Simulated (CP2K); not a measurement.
Band structure of LiBeSb (P6_3mc, 6 atoms in the cell).

```xyz
6
Lattice="4.1724 0.0000 0.0000 -2.0862 3.6134 0.0000 0.0000 0.0000 6.7808" Properties=species:S:1:pos:R:3 pbc="T T T"
Li     0.0000     0.0000     4.4251
Li     0.0000     0.0000     1.0347
Be     2.0862     1.2045     3.4394
Be     0.0000     2.4090     0.0490
Sb     2.0862     1.2045     6.0361
Sb     0.0000     2.4090     2.6457
```

Method of the run: LDA (Pade form), GPW, DZVP-MOLOPT-SR-GTH basis, GTH-PADE potentials (GTH_POTENTIALS) in CP2K.

Settings: CUTOFF = 600 Ry; REL_CUTOFF = 50 Ry; SMEAR/METHOD = FERMI_DIRAC; ELECTRONIC_TEMPERATURE = 580.23 K; KPOINTS/SCHEME = MONKHORST-PACK 9 9 5; XC_FUNCTIONAL = PADE; Li/BASIS_SET = DZVP-MOLOPT-SR-GTH; Li/POTENTIAL = GTH-PADE-q3; Be/BASIS_SET = DZVP-MOLOPT-SR-GTH; Be/POTENTIAL = GTH-PADE-q4; Sb/BASIS_SET = DZVP-MOLOPT-SR-GTH; Sb/POTENTIAL = GTH-PADE-q5; METHOD = GPW; EPS_DEFAULT = 1e-11.

The starting cell comes from a database of computed structures (which also holds hypothetical and non-ambient phases and stackings), without a prior relaxation at this level. Spin-orbit coupling is off. Values carry the incompleteness of an atom-centred basis.

Task: Predict the gap along the standard path and the places of the band edges.

Result: The gap along the path is 1.00 eV, from Γ to M; the smallest direct gap on it is 1.45 eV.

Levels in eV from the top of the valence band on the SCF mesh, bands 9 to 13:
```json
[
 {"point": "Γ", "9": "-1.40", "10": "-0.09", "11": "-0.09", "12": "0.00", "13": "1.45"},
 {"point": "M", "9": "-4.36", "10": "-3.28", "11": "-2.52", "12": "-1.39", "13": "1.00"},
 {"point": "K", "9": "-4.66", "10": "-3.72", "11": "-3.43", "12": "-3.43", "13": "1.30"},
 {"point": "A", "9": "-0.85", "10": "-0.85", "11": "-0.85", "12": "-0.85", "13": "2.17"},
 {"point": "L", "9": "-2.57", "10": "-2.57", "11": "-2.26", "12": "-2.26", "13": "1.48"},
 {"point": "H", "9": "-4.43", "10": "-4.43", "11": "-1.66", "12": "-1.66", "13": "1.64"}
]
```

Higher empty bands are left out: an atom-centred basis made for the valence describes them poorly.
